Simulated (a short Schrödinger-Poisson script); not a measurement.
System: MOS inversion layer, ZrO2 on p-type Si(100), at 300 K.

```tsv
layer	material	thickness (nm)	Na (cm⁻³)
1	ZrO2	14.5	-
2	Si	510	7.2e17
```

Constants are typed, rounded textbook-type inputs, not results; the design itself was drawn at random and stands for no fabricated device. ZrO2: permittivity 25, conduction-band edge (eV) 1.45, gap (eV) 5.7, electron mass (mₑ) 0.3. Si: permittivity 11.7, conduction-band edge (eV) 0, gap (eV) 1.124, Nv at 300 K (cm⁻³) 3.1e19.

Channel valleys (confinement mass, in-plane density-of-states mass, number): Δ2 0.916, 0.19, 2; Δ4 0.19, 0.417, 4. At the gate the conduction-band edge of layer 1 lies 1.69 eV − eVg above the Fermi level of the channel; the field vanishes at the back. Gaps are held at their typed values at every temperature. Mesh 0.03 nm at interfaces.

From a short Schrödinger-Poisson script (our own, NumPy): 1D Poisson equation in equilibrium, electrons quantum, Hartree (BenDaniel-Duke, 12 states a valley, the channel's in-plane mass for all, wave functions ending at the dielectric), parabolic valleys, classical holes, full ionisation, no traps, pinning or gate leakage.

The same stack at other levels of the model or other numerical settings:

```csv
run,sheet density of all electrons at Vg = 2 V (cm⁻²),sheet density of all electrons at Vg = 0.8 V (cm⁻²),capacitance at Vg = 2 V (μF/cm²),centroid of the channel electrons at Vg = 2 V (nm),rough cost against the base
base,1.06e13,1.28e12,1.31,1.32,about 1
"electrons treated as classical, Boltzmann",1.28e13,2.11e12,?,?,0.03
"electrons treated as classical, Fermi-Dirac",1.23e13,2.05e12,1.41,?,0.2
mesh six times as coarse,1.06e13,1.28e12,1.31,1.31,0.2
one subband a valley,1.06e13,1.27e12,1.31,1.30,0.5
```

**Question.** Fill in the missing entries.

**Answer.** 
- electrons treated as classical, Boltzmann, capacitance at Vg = 2 V (μF/cm²): 1.48
- electrons treated as classical, Fermi-Dirac, centroid of the channel electrons at Vg = 2 V (nm): 0.50
- electrons treated as classical, Boltzmann, centroid of the channel electrons at Vg = 2 V (nm): 0.31

The classical rows ignore confinement, and Boltzmann statistics overrate the density once the band edge passes the Fermi level.
